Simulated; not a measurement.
Input and output of a self-consistent single point for BaCaNbInO₆ (P1, 10 atoms in the cell) (unnamed code).

Method: PBE0, default PAW files made with PBE (plane waves; the unnamed code).

```xyz
10
Lattice="0.0000 4.1588 4.1588 4.1588 0.0000 4.1588 4.1588 4.1588 0.0000" Properties=species:S:1:pos:R:3 pbc="T T T"
Ba     2.0602     2.1934     1.9991
Ca     6.2659     6.3406     6.2549
Nb     4.2685     4.1538     4.1159
In     0.0309     0.0475    -0.0520
O      1.9992     4.1073     4.1671
O      4.1502     6.1082     4.1233
O      6.1728     3.9707     4.1533
O      4.1900     2.0991     4.2736
O      4.0593     4.2749     6.2054
O      4.2323     4.1338     2.1886
```

Reference input (self-consistent single point, DFT, PBE0, plane waves, default PAW files made with PBE): basis.ecutwfc = 420 eV; kpoints.mp_grid.grid = 3 3 3; hamiltonian.xc = pbe0; hamiltonian.pseudopotentials = {kind: paw} (the program's default PAW files); scf.occupations.method = fixed. This run's input differs from it in these lines:

Unnamed-code input:
```diff
@@ -17,3 +17,3 @@
 basis:
-  ecutwfc: 420.0
+  ecutwfc: 485.0
 kpoints:
```

Output, abridged:

```
   [... inner SCF lines left out ...]
SCF 1 stopped early in 3 iterations: F = -21330.802778 eV  dr2 = 3.06e-4
Functional: x = 0.75 pbe(κ = 0.804, μ = 0.2195149727645171) + 0.25 exact, c = pbe(β = 0.06672455060314922)
Exchange kernel: α = 0.2500, full range, Wigner–Seitz truncation, v(0) = 8566.0070 eV·Å³, q-mesh 3×3×3, nearest image of the exchange supercell L = 17.64 Å, …
SCF 2 stopped early in 9 iterations: F = -21339.968598 eV  dr2 = 1.45e-6
hybrid outer 1: dexx = +6.507e-2 eV, tail = 7.18e-5 eV
   [... lines left out ...]
hybrid outer 2: dexx = +1.656e-6 eV, tail = 2.26e-8 eV, Δε = 2.93e-3 eV (about 5.74e-5 eV left of the loop's levels), ΔF = 1.39e-2 eV/Å (tail 1.20e-3)
Exchange kernel: α = 0.2500, full range, Wigner–Seitz truncation, v(0) = 8566.0070 eV·Å³, q-mesh 3×3×3, nearest image of the exchange supercell L = 17.64 Å, …
SCF 4 converged in 2 iterations: F = -21339.967921 eV  dr2 = 2.88e-10
hybrid outer 3: dexx = +6.881e-10 eV, tail = 6.36e-10 eV, Δε = 5.73e-5 eV (about 1.10e-5 eV left of the loop's levels), ΔF = 2.30e-4 eV/Å (tail 1.54e-4)
hybrid SCF converged: 3 outer / 17 inner (+3 warm-up), last move |dexx| = 6.88e-10 eV, tail = 6.36e-10 eV
Stability not checked (fock_operator)
Free energy (F): -21339.967921 eV
Frozen-core exchange: fock
Internal energy: -21339.967921 eV  (E = F + TS)
E sigma→0 (E₀):  -21339.967921 eV
Fermi energy:    7.466620 eV
--- Forces (eV/Å), atoms counted from 1 ---
  atom   1  Ba     0.30734341    -0.69137207     0.38749876
  atom   2  Ca     0.12579712     0.50439564    -0.08302010
  atom   3  Nb    -1.80393106     0.33623393     0.61680651
  atom   4  In    -0.98620347    -0.77907343     0.48331708
   [... lines left out ...]
  atom  10  O     -0.39559239    -0.44138732     0.55283408
--- Stress (GPa, compression-positive) ---
       -4.172921       0.404703       1.626037
        0.404703      -6.571896      -0.239457
        1.626037      -0.239457      -6.118460
  P = ⅓ Tr σ = -5.6211 GPa (-56.211 kbar)
  The stress holds the Pulay correction. Without it, at fixed plane waves, as pw.x and ABINIT print it: P = -5.6361 GPa
```

The run converged, with 20 iterations in all over 4 SCF loops. Against the reference run the free energy goes down by 2.4 meV/atom, the pressure stays at -5.62 GPa, the largest force hardly changes (3.519 to 3.517 eV/Å) and the gap on the mesh stays at 5.350 eV.

The starting cell comes from a database of computed structures (which also holds hypothetical and non-ambient phases and stackings), without a prior relaxation at this level. Its atoms were displaced at random from the sites of space group no. 216. Forces in this geometry exceed 1 eV/Å. The unnamed code's pressure includes its estimate of the finite-basis (Pulay) stress.

Cost on one core of a shared machine: roughly 7 min.
